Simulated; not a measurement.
Consider MgB$_{2}$ (space group P6/mmm, No. 191; a = 3.075 Å, c = 3.525 Å; relaxed with 0.1 eV smearing). Axes: x lies along a and z along c of the hexagonal cell.

Level of theory: PBE, PAW, cutoff 420 eV, no spin-orbit coupling.

Perturbation: uniaxial strain ε_zz = +1.00 %, all other strain components held at zero, atoms relaxed at fixed cell.

Problem. Predict the stress tensor and what it implies for the stiffness.

Solution. Stress of the strained cell less that of the base (GPa, compression positive):
```
   -0.3     0.0     0.0
    0.0    -0.3     0.0
    0.0     0.0    -2.6
```

Then −Δσ_ii/ε with ε = 0.0100 gives relaxed-ion elastic constants: C33 ≈ 261 GPa, C13 ≈ 30 GPa and C23 ≈ 30 GPa.

Whether these cells are dynamically stable was not tested. The final runs are not spin-polarised.
